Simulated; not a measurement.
# InP with two functionals

Base system: InP in the zinc blende structure (space group F-43m, No. 216; a = 5.960 Å).

(Cell as relaxed with PBE.)

Levels (PAW): PBE (420 eV, no SOC); PBEsol (420 eV, spin-orbit coupling left out).

Each level relaxes its own structure.

```tsv
quantity	PBE	PBEsol
volume per atom	26.46 Å³	?
lattice parameter a	5.960 Å	?
band gap	0.44 eV	?
gap character	direct at Γ	?
electron mass	0.037 mₑ	?
hole mass (degenerate bands, along [100])	0.037, 0.46, 0.46 mₑ	?
```

Q: Given the PBE results, estimate those of PBEsol.

A: 
- volume per atom, PBEsol: 25.39 Å³
- lattice parameter a, PBEsol: 5.878 Å
- band gap, PBEsol: 0.57 eV
- gap character, PBEsol: direct at Γ
- electron mass, PBEsol: 0.046 mₑ
- hole mass (degenerate bands, along [100]), PBEsol: 0.045, 0.43, 0.43 mₑ

PBE's volume per atom lies 1.07 Å³ above PBEsol's (4.2 %); PBE's lattice parameter a lies 0.0813 Å above PBEsol's (1.4 %); PBE's band gap lies 0.13 eV below PBEsol's; the two agree on the gap character. Neither level is exact; PBEsol is the comparison here, not a measurement.

Effective masses come from finite differences of ±0.01 Å⁻¹. No phonon test of stability was made.
